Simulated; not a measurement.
Consider the following.

```
BeSe
1.0
    3.67939     0.00000     0.00000
    0.00000     3.67939     0.00000
    1.83970    -1.83970     2.57896
Be Se
1 1
Direct
  0.00000   0.00000   0.00000
  0.75000   0.75000   0.50000
```

No spin polarisation.

Method: PBE (PAW; 420 eV plane waves; no spin-orbit coupling). Γ-centred 11×11×11 mesh, Fermi–Dirac width 0.05 eV.

Problem. Predict the band gap, smallest direct gap and in-plane stress.

Solution. The band gap comes out as 2.62 eV. The smallest direct gap comes out as 4.15 eV and the mean in-plane stress (compression positive) is -0.7 GPa.

The cells carry an imposed strain or load. No phonon test of stability was made. The cell was made from BeSe in the zinc blende structure (space group F-43m, No. 216) by this change: biaxial strain +0.50 %, plane normal [001], relaxed out of plane.
